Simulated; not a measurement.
Effect of pressure 1.5 GPa on YN

Base system: YN in the rock salt structure (space group Fm-3m, No. 225; a = 4.856 Å).

It is then changed as follows: a hydrostatic pressure of 1.5 GPa.

Level of theory: Kohn–Sham DFT with the PBEsol functional, run with PAW and 420 eV plane waves, without spin-orbit coupling. Settings: 12×12×12 k-points, 0.05 eV Fermi–Dirac smearing.

Volume per atom: 14.19 Å³ (base 14.31 Å³)
Density: 6.02 g/cm³ (base 5.97 g/cm³)
Lattice parameter a: 4.842 Å (base 4.856 Å)
Shortest interatomic distance: 2.421 Å (base 2.428 Å)
Enthalpy H = E + PV relative to the base's energy: +0.13 eV/atom
Band gap: 0.06 eV (indirect, from Γ to X; the smallest direct gap is 0.43 eV) (base 0.08 eV)

Final structure:

```
YN
1.0
    0.00000     2.42122     2.42122
    2.42122     0.00000     2.42122
    2.42122     2.42122     0.00000
Y N
1 1
Direct
  0.00000   0.00000   0.00000
  0.50000   0.50000   0.50000
```

Cost of the whole job for the changed cell (relaxation, final SCF and bands): about 11 core-seconds (a rough figure).

Load acts through the strain it causes; cell and atoms are relaxed under it. Whether these cells are dynamically stable was not tested. The base started in P3_121 and relaxed to Fm-3m at this level. The zero or small gap of YN can change with the level of theory.
